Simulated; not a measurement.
# CaSe: response to strain

Take CaSe in the rock salt structure (space group Fm-3m, No. 225) as the base.

Space group Fm-3m (No. 225); a = b = c = 5.958 Å, α = β = γ = 90.00°

```json
[
 {"atom": "Ca", "site": "4a", "symmetry": "m-3m", "x": "0.0000", "y": "0.0000", "z": "0.0000"},
 {"atom": "Se", "site": "4b", "symmetry": "m-3m", "x": "0.5000", "y": "0.5000", "z": "0.5000"}
]
```
(The calculation used a cell of 2 atoms; values per cell refer to that cell.)

Strains are applied to the cell and any free atomic positions relax.

Calculations: DFT with PBE, PAW potentials and a 420 eV plane-wave cutoff, no spin-orbit coupling.

| isotropic strain (%) | band gap (eV) |
|---|---|
| -3 | 1.85 |
| -2.5 | 1.89 |
| -1.5 | 1.98 |
| -0.5 | ? |
| 0 | 2.08 |
| 1 | 2.15 |
| 1.5 | 2.18 |
| 2.5 | 2.23 |
| 3 | 2.25 |

### Question
Fit E_g = E₀ + Dε (ε in %) to the rows shown and predict the withheld row.

### Answer
Least squares on the printed values gives E₀ = 2.07 eV, D = 67.6 meV per % of strain (largest residual 0.02 eV); this predicts 2.03 eV, and the run gives 2.05 eV, 0.02 higher.

Whether these cells are dynamically stable was not tested.
